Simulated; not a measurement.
Consider AlN in the rock salt structure (space group Fm-3m, No. 225; a = 4.045 Å; a model cell, its experimental status unchecked).

Method: PBEsol, scalar-relativistic without spin-orbit coupling.

Base values:

The valley order is X along ⟨100⟩ 4.55 eV; Γ 5.63 eV; L along ⟨111⟩ 6.04 eV.

One thing is altered: 0.00827 electrons added to each cell, a density of 5.0×10^20 cm⁻³, with a uniform compensating background at fixed cell and a 300 K Fermi–Dirac width.

Task: How does this affect the valley order and Fermi level from band edge?

Result: The valley order (the lowest conduction-band minima on the path, energy above the VBM, named in the base's zone) becomes X along ⟨100⟩ 4.55 eV; Γ 5.63 eV; L along ⟨111⟩ 6.03 eV (base: X along ⟨100⟩ 4.55 eV; Γ 5.63 eV; L along ⟨111⟩ 6.04 eV); the Fermi level relative to the doped band's edge (positive inside the band; to 0.05 eV) amounts to +0.25 eV.

Carriers are added with a uniform compensating background; total energy and stress of such cells depend on the potential's zero and are not compared; many-body gap narrowing is missing at this level. The levels and masses belong to the bands next to the band gap. No phonon test of stability was made. The base started in P3_121 and relaxed to Fm-3m at this level. This is not the structure that AlN has at room temperature and ambient pressure.
